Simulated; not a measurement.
# Cr under a change: uniaxial strain ε_yy = +1.85 %

Base system: Cr in the bcc (W type) structure (space group Im-3m, No. 229; a = 2.8486 Å; not spin-polarised; relaxed with 0.1 eV smearing). Axes: x, y, z lie along the cube axes.

It is then changed as follows: the cell is stretched by 1.85 % along y with no lateral relaxation, atoms relaxed at fixed cell.

Method: plane-wave PAW DFT at the PBE level (unnamed code 420 eV), no SOC. Γ-centred 32×32×32 mesh, Fermi–Dirac width 0.1 eV.

- Volume per atom = 11.77 Å³ (base 11.56 Å³)
- Space group = I4/mmm (No. 139) (base Im-3m (No. 229))
- Shortest interatomic distance = 2.482 Å (base 2.467 Å)
- Energy relative to the base (free energy F) = +5.8 meV/atom
- Band gap = zero (base zero)
- Stress (xx, yy, zz, yz, xz, xy; compression positive) = (-2.5, -8.5, -2.5, 0.0, 0.0, 0.0) GPa

Stability against distortions was not tested. Starting moments died away, wholly or in part, for the base; another magnetic solution may exist. All final runs are without spin polarisation. Real Cr is antiferromagnetic at low temperature and ambient pressure, an order that this cell doesn't hold.
